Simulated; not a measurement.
Consider a 32-atom cell of (Al,Mg,Ti)N started in the wurtzite structure, site fractions Al 0.875, Mg 0.062, Ti 0.062, short-range order -0.06 in the first shell of the mixed sites (0 is random, a negative value favours unlike neighbours), space group P1 at the end. Its start:

```
CELL_PARAMETERS angstrom
     -0.00099    -5.46062    -5.03824
     -0.00009     5.45984    -5.03740
      6.30550     0.00091     5.03850
ATOMIC_POSITIONS crystal
  Al 0.67066 0.33415 0.50234
  Al 0.29436 0.46338 0.25225
  Al 0.79257 0.95974 0.25330
  Al 0.41586 0.08804 0.00428
  Mg 0.54038 0.70586 0.74734
  Al 0.04489 0.20873 0.74810
  Al 0.16580 0.83169 0.49531
  Al 0.91919 0.58573 0.99792
  Al 0.21126 0.04039 0.25183
  Ti 0.83616 0.17074 0.00164
  Al 0.33001 0.66195 0.99941
  Al 0.96276 0.78628 0.74844
  Al 0.08191 0.41641 0.50429
  Al 0.57825 0.91507 0.49384
  Al 0.70712 0.54515 0.25280
  Al 0.45195 0.28951 0.74711
  N  0.47776 0.14582 0.50132
  N  0.10746 0.27024 0.25574
  N  0.60059 0.76790 0.24736
  N  0.22952 0.89445 0.00291
  N  0.33501 0.50323 0.75113
  N  0.85132 0.01308 0.74446
  N  0.97671 0.64166 0.49607
  N  0.72414 0.39856 0.00012
  N  0.51860 0.35491 0.25253
  N  0.13932 0.46977 0.99980
  N  0.65242 0.99956 0.01883
  N  0.26759 0.09715 0.75021
  N  0.38277 0.72967 0.48223
  N  0.89205 0.22279 0.49957
  N  0.01579 0.85355 0.24777
  N  0.78580 0.59484 0.74975
```

Levels used, each named beside its values: PBE (plane waves to 420 eV, PAW); HSE06 (plane waves to 420 eV, PAW). Geometries and values that name no level are of the first. No spin–orbit coupling; the runs are not spin-polarised; PBE gaps are too small against experiment. Its k-point mesh 4×4×4, Fermi–Dirac width 0.01 eV. HSE06 ran on meshes of its own (3×3×3); its edges and gaps are taken over the mesh and over extra points off it, mostly where PBE has its edges.

Q: Predict the alloy's volume, bond lengths and gap.

A: volume per atom: 10.87 Å³
Al–N bonds: 1.909 Å on average, from 1.853 to 1.961 (56)
Mg–N bonds: 2.061 Å on average, from 2.038 to 2.092 (4)
N–Ti bonds: 1.934 Å on average, from 1.888 to 1.961 (4)
PBE gap over the mesh and listed points off it: 3.25 eV
HSE06 gap (3×3×3 mesh): 4.71 eV
